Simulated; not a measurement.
Here is the system:

```yaml
crystal:
  lattice:
    - [3.13023, 0.00000, 0.05227]
    - [-1.56512, 2.71086, -0.02614]
    - [0.08380, 0.00000, 5.01801]
  atoms:
    - { symbol: Al, position: [0.33148, 0.66659, 0.00029] }
    - { symbol: Al, position: [0.66489, 0.33341, 0.50029] }
    - { symbol: N, position: [0.33528, 0.66694, 0.38171] }
    - { symbol: N, position: [0.66834, 0.33306, 0.88171] }
```

No spin polarisation.

The values are results of PBE (plane waves to 420 eV, PAW, no spin-orbit coupling), not measurements. Γ-centred 12×12×7 mesh, Fermi–Dirac width 0.05 eV.

**Question.** Predict the band gap.

**Answer.** 3.98 eV.

**Question.** Predict the valence-band top at Γ (three highest levels, from the VBM).

**Answer.** 0.00, -0.25, -0.29 eV.

**Question.** What is the computed pressure (mean of the normal stresses, compression positive)?

**Answer.** 0.02 GPa.

**Question.** What is the computed gap character?

**Answer.** Direct at Γ.

The cells carry an imposed strain or load. Stability against distortions was not tested. The cell was made from AlN in the wurtzite structure (space group P6_3mc, No. 186) by this change: tensor shear ε_xz = +1.67 %.

The program is a quantum-chemistry and plane-wave code.
